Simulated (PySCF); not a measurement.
PySCF 2.14.0, PBE0/def2-svp, df: In(Me)3(AsH3) ([AsH3].[CH3][In]([CH3])[CH3]), 17 atoms. The geometry is a generated start, not checked to be a minimum at this level.

```json
{
  "task": "energy",
  "method": "pbe0",
  "basis": "def2-svp",
  "two_electron_scheme": "density fitting",
  "mol.max_memory": "3000 MB",
  "mf.max_cycle": "100",
  "mf.init_guess": "minao (default)",
  "mf.DIIS": "CDIIS (default)",
  "mf.diis_space": "8 (default)",
  "mf.conv_tol": "1e-09 (default)",
  "mf.grids.level": "3 (default)",
  "effective_core_potentials": "those of the basis set, past Kr",
  "basis_functions": "160",
  "grid_points": "202352"
}
```

```xyz
17

In     0.0662     0.4434     0.8172
C      2.2847     0.4699     0.5623
H      2.6993    -0.5192     0.7541
H      2.7653     1.1839     1.2314
H      2.5166     0.7544    -0.4640
C     -0.9425    -1.2426     1.8864
H     -1.3243    -1.9349     1.1374
H     -1.7772    -0.8928     2.4929
H     -0.2419    -1.7757     2.5274
C     -1.1557     2.1094    -0.0405
H     -1.9974     2.3706     0.6014
H     -1.5469     1.7690    -1.0039
H     -0.5528     3.0011    -0.2076
As    -0.1508    -1.1438    -1.9827
H      0.7475    -2.2227    -2.5045
H     -0.0603    -0.4580    -3.3100
H     -1.3298    -1.9120    -2.4972
```

One run each on 2 threads, 1 BLAS thread. Values of level_shift (Hartree) tried: 0 (default), 0.1, 0.3, 1.

Question: Which value of level_shift (Hartree) needs the fewest Fock builds, and what happens away from it?

Answer: Fewest Fock builds, within one of each other: 0 (default) with 14, 0.1 with 14. The count rises to 34 at 1. All converge to one solution.

```
level_shift (Hartree)  Fock builds            end
---------------------  -----------  -------------
0 (default)                     14  same solution
0.1                             14  same solution
0.3                             16  same solution
1                               34  same solution
```
